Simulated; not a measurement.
Sc-slab (1×1) on GaN-ML (1×1), started at antiparallel, no shift (facing Sc atop N, held by symmetry; GaN-ML a predicted or substrate-bound sheet, here free; layers strained to one cell); the local minimum reached from a spacing of 3.1 Å, and another start can end elsewhere

Calculation: PBE+D3(BJ) (plane waves to 420 eV, PAW). Spin–orbit coupling is left out. Its k-point mesh 15×15×1, Fermi–Dirac width 0.05 eV. A dipole correction is on.

gap between facing atomic planes: 2.19 Å
step of the vacuum level across the stack (top less bottom): -0.11 eV
in-plane strain of Sc-slab against the same thin slab relaxed alone: -1.0 %
interaction energy of the frozen layers: -130.4 meV/Å²
interaction energy without the D3 term at this geometry: -91.9 meV/Å²
work functions of the lower and upper faces: 3.70 and 3.59 eV
estimate of the barrier from a rigid shift of the sheet's edges: withheld, since binding this strong or this close can mix the sheet's bands with the metal's
work function of the free Sc-slab face: 3.71 eV
electron barrier by the Schottky–Mott rule, from the layers frozen as in the stack: 0.93 eV

```xyz
6
Lattice="3.2070 0.0000 0.0000 -1.6035 2.7774 0.0000 0.0000 0.0000 28.7500" Properties=species:S:1:pos:R:3 pbc="T T T"
Ga     0.0000     1.8516     9.5548
N      1.6035     0.9258     9.4139
Sc     1.6035     0.9258    11.7494
Sc     0.0000     1.8516    14.4078
Sc     1.6035     0.9258    17.0216
Sc     0.0000     1.8516    19.5524
```
